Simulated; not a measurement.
Results of PBE (PAW) for CsCl-type RuAl.

Numerical settings: plane-wave cutoff 500 eV, 18×14×1 k mesh (along the axes of the cell as run), Fermi–Dirac smearing 0.1 eV, scalar-relativistic PAW data made under PBE.

Estimate the surface energy of the (110) face and work function of the (110) face that the calculation returns.


* **surface energy of the (110) face**: 2.25 J/m²
* **work function of the (110) face**: 4.71 eV

The slab of 12 atoms is relaxed and unreconstructed.

The computed numbers hold no vibrational or temperature effects.
